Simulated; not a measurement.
For CsCl-type SrO (model structure), rVV10 (plane waves, PAW) gives:

```
Property                       Result
---------------------  --------------
lattice constant a            3.134 Å
enthalpy of formation  -2.583 eV/atom
```

Question: What does r²SCAN (plane waves, PAW) give for the same quantities?

Answer: 
- lattice constant a: 3.103 Å (shrinks by 1.0 %)
- formation enthalpy: -2.598 eV/atom (moves by -0.015 eV/atom)

Changes are worked out from the printed values.

Unless a cell is named, each level is at its own relaxed cell (rVV10 15.39, r²SCAN 14.94 Å³/atom).

The program's density-functional and Hartree–Fock values are scalar-relativistic unless marked +SOC, with PAW data made under PBE.

A model structure was made by putting elements into a prototype or built by hand; it is no filed structure, need not be a known phase, and can be a saddle point held by its symmetry.
